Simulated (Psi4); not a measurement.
Psi4 1.11, PBE/def2-svp: Al(Me)3(AsH3) ([AsH3].[CH3][Al]([CH3])[CH3]), 17 atoms. The geometry is a generated start, not checked to be a minimum at this level.

| Quantity | Result |
|---|---|
| task | energy |
| method | pbe |
| basis | def2-svp |
| memory | 3 GB |
| maxiter | 100 |
| keys of the molecule block | symmetry c1 |
| scf_type | df (default) |
| e_convergence | 1e-06 (default) |
| d_convergence | 1e-06 (default) |
| dft_radial_points | 75 (default) |
| dft_spherical_points | 302 (default) |
| basis functions | 152 |
| grid points | 364313 |

```xyz
17

Al    -0.5344     0.3926     0.5100
C      0.1242     2.1751    -0.1029
H      0.9439     2.0890    -0.8288
H      0.5087     2.7900     0.7189
H     -0.6555     2.7689    -0.5927
C      0.2522    -0.4643     2.1349
H      0.6445     0.2595     2.8565
H      1.0922    -1.1226     1.8747
H     -0.4654    -1.0870     2.6796
C     -2.0805    -0.4600    -0.4250
H     -2.8632     0.2630    -0.6823
H     -2.5647    -1.2373     0.1769
H     -1.7863    -0.9393    -1.3696
As     1.4615    -1.0384    -1.3120
H      2.0593    -0.4581    -2.5563
H      1.0826    -2.2605    -2.0885
H      2.7810    -1.6704    -0.9935
```

With the defaults (diis = true, scf_initial_accelerator = adiis, damping_percentage = 0, guess = auto, which took SAD, level_shift = 0, level_shift_cutoff = 0.01, diis_max_vecs = 10, soscf = false, soscf_start_convergence = 0.01) it converges in 9 SCF iterations. One run each on 2 threads, with these changes:
- level_shift = 0.1, level_shift_cutoff = 0.001
- soscf = true, soscf_start_convergence = 0.001
- guess = gwh
- diis = false, scf_initial_accelerator = none, damping_percentage = 60
- scf_initial_accelerator = ediis
- guess = core
- guess = sadno
- guess = sapgau
- diis_max_vecs = 3

Q: Name the settings that don't reach the solution of the defaults.

A: No convergence: diis = false, scf_initial_accelerator = none, damping_percentage = 60 (the run ends without SCF convergence in 100 iterations). The rest reach the solution of the defaults.

```
setting                                                                SCF iterations  JK calls             end
---------------------------------------------------------------------  --------------  --------  --------------
soscf = true, soscf_start_convergence = 0.001                                       8        19   same solution
the defaults                                                                        9        10   same solution
level_shift = 0.1, level_shift_cutoff = 0.001                                       9        10   same solution
scf_initial_accelerator = ediis                                                     9        10   same solution
guess = sadno                                                                      10        10   same solution
guess = sapgau                                                                     10        10   same solution
diis_max_vecs = 3                                                                  14        15   same solution
guess = core                                                                       15        15   same solution
guess = gwh                                                                        16        16   same solution
diis = false, scf_initial_accelerator = none, damping_percentage = 60             100       101  no convergence
```

An SOSCF iteration holds several JK calls; a Hückel guess adds calls on atoms. 1 further run of the study ended by our limits or in an error and is left out.
